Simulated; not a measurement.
Partial pair distribution functions of a relaxed model of amorphous Al₂₈O₄₂Cu, broadened by 0.06 Å; density 3.10 g/cm³. Level of theory: PBE, scalar-relativistic without spin-orbit coupling (plane waves to 420 eV, PAW).

Preparation: random packing, a CHGNet melt and quench, and a DFT relaxation. O atoms were pushed apart under 1.9 Å during the dynamics, to hinder bonds among them. The hot cell started wider than the set density and was brought back towards it in steps. It is the lowest in DFT energy of 2 quenches. It is a model cell: composition and starting density were chosen by hand, and all elements were melted together. No dispersion term was used. Its density started from a set value of 3.19 and ended at 3.10 g/cm³. The simulated quench (nominally 280 K/ps over its main leg) is rapid and tends to freeze in more defects than a deposited or slowly cooled glass has. A cell of this size samples the disorder only roughly. The volume was free in the relaxation, at fixed shape. Stress components on the final sampling reach 1.6 GPa. On a 2×2×2 Γ-centred mesh force components of up to 0.16 eV/Å stay, since the relaxation ran on the zone centre alone.

| r (Å) | g Al-O | g O-Cu | g Al-Al | g O-O |
|---|---|---|---|---|
| 1.50 | 0.00 | 0.00 | 0.00 | 0.00 |
| 1.60 | 0.27 | 0.00 | 0.00 | 0.00 |
| 1.70 | 3.23 | 0.08 | 0.00 | 0.00 |
| 1.80 | 8.45 | 2.40 | 0.00 | 0.00 |
| 1.90 | 5.52 | 5.18 | 0.00 | 0.00 |
| 2.00 | 1.73 | 0.86 | 0.00 | 0.00 |
| 2.10 | 0.48 | 0.01 | 0.00 | 0.00 |
| 2.20 | 0.10 | 0.01 | 0.00 | 0.00 |
| 2.30 | 0.01 | 0.43 | 0.00 | 0.04 |
| 2.40 | 0.00 | 1.74 | 0.01 | 0.46 |
| 2.50 | 0.00 | 0.44 | 0.19 | 1.31 |
| 2.60 | 0.06 | 0.01 | 0.35 | 1.83 |
| 2.70 | 0.18 | 0.11 | 0.57 | 2.72 |
| 2.80 | 0.26 | 1.61 | 1.21 | 2.94 |
| 2.90 | 0.31 | 1.82 | 1.46 | 2.49 |
| 3.00 | 0.43 | 0.16 | 1.86 | 2.11 |
| 3.10 | 0.73 | 0.21 | 3.07 | 1.53 |
| 3.20 | 0.78 | 0.97 | 3.32 | 1.14 |
| 3.30 | 0.96 | 0.31 | 3.05 | 1.08 |
| 3.40 | 0.84 | 0.48 | 1.95 | 0.88 |
| 3.50 | 1.11 | 0.99 | 0.85 | 0.61 |
| 3.60 | 1.36 | 1.67 | 0.65 | 0.63 |
| 3.70 | 1.13 | 1.22 | 0.55 | 0.57 |
| 3.80 | 1.26 | 0.66 | 0.56 | 0.53 |
| 3.90 | 1.12 | 1.01 | 0.53 | 0.53 |
| 4.00 | 1.22 | 1.74 | 0.46 | 0.54 |
| 4.10 | 1.22 | 1.65 | 0.42 | 0.52 |
| 4.20 | 1.54 | 1.20 | 0.50 | 0.64 |
| 4.30 | 1.64 | 1.34 | 0.89 | 0.70 |
| 4.40 | 1.44 | 0.76 | 0.85 | 0.65 |
| 4.50 | 1.27 | 0.83 | 0.98 | 0.88 |
| 4.60 | 1.15 | 1.65 | 0.75 | 0.99 |

Within 2.28 Å each Al has 4.43 O neighbours on average.
